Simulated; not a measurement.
## How the formation enthalpy of zinc-blende CaO (model structure) moves with the method

No measured value is used here.

| level (code) | value (eV/atom) |
|---|---|
| LDA | -3.075 |
| PBE | … |
| PBE-D3(BJ) | -2.857 |
| PBE-D4 | -2.854 |
| r²SCAN | -2.969 |
| HSE06 | … |
| PBE0 | -2.813 |

**Question.** Fill in the missing entries.

**Answer.** 
- PBE, value (eV/atom): -2.765
- HSE06, value (eV/atom): -2.788

PBE-D4: an interatomic distance in the relaxed geometry lies near a switch of the dispersion term, which can move the cell. HSE06, PBE0: hybrids on metals (here the fcc Ca reference) are sensitive to the k mesh and can open a false gap. Values are at the level's own equilibrium cell; PBE0 at the r²SCAN cell. The program's density-functional and Hartree–Fock values are scalar-relativistic unless marked +SOC, with PAW data made under PBE.

A model structure was made by putting elements into a prototype or built by hand; it is no filed structure, need not be a known phase, and can be a saddle point held by its symmetry.
